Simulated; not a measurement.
**HfC: thickness series**

Start from HfC in the rock salt structure (space group Fm-3m, No. 225; a = 4.641 Å). Axes: x, y, z lie along the cube axes.

Free-standing slabs (2 atom(s) a layer) normal to the z axis with 15 Å of vacuum; in-plane cell held at bulk.

Calculations: r2SCAN (PAW; 500 eV plane waves; without spin-orbit coupling).

Notes on the quantities. excess energy per area of both faces: slab less bulk energy over the cell's area: twice a surface energy; uncertain by up to 0.2 J/m²; layer's space group: with vacuum.

| case | excess energy per area of both faces | shortest interatomic distance | layer's space group |
|---|---|---|---|
| base | – | 2.320 Å | – |
| 1 layer | – | 2.320 Å | P4/mmm (No. 123) |
| 2 layers | 3.92 J/m² | 2.199 Å | P4/nmm (No. 129) |
| 3 layers | 3.8 J/m² | (withheld) | P4/mmm (No. 123) |
| 4 layers | 3.8 J/m² | 2.229 Å | P4/nmm (No. 129) |
| 5 layers | 3.8 J/m² | (withheld) | P4/mmm (No. 123) |
| 6 layers | 3.7 J/m² | 2.220 Å | P4/nmm (No. 129) |
| 7 layers | 3.7 J/m² | 2.220 Å | P4/mmm (No. 123) |

Task: Fill in the withheld entries from the trend of the slabs with three or more layers (atoms relaxed; the thinnest two fall outside it).

Result: 
- 3 layers, shortest interatomic distance: 2.233 Å
- 5 layers, shortest interatomic distance: 2.224 Å

Slab and bulk use different k-meshes, which limits the precision of the excess energy. Whether these cells are dynamically stable was not tested. All final runs are without spin polarisation.
